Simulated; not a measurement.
## (Sn)n/(InSb)m (110) superlattices, zinc blende type

Atoms and period relaxed at a fixed in-plane lattice; gaps on the mesh and listed points. Materials are held in the type named, stable or not.

All values below come from PBE (plane waves to 420 eV, PAW). Spin–orbit coupling is left out; with elements this heavy it can move edges by tenths of an eV.

```tsv
n/m	in-plane lattice	period (Å)	PBE gap (eV)
3/1	Sn	9.44	0.00
6/8	Sn	32.87	0.00
7/7	Sn	32.89	0.00
10/10	Sn	46.94	0.00
15/3	Sn	42.40	0.00
```
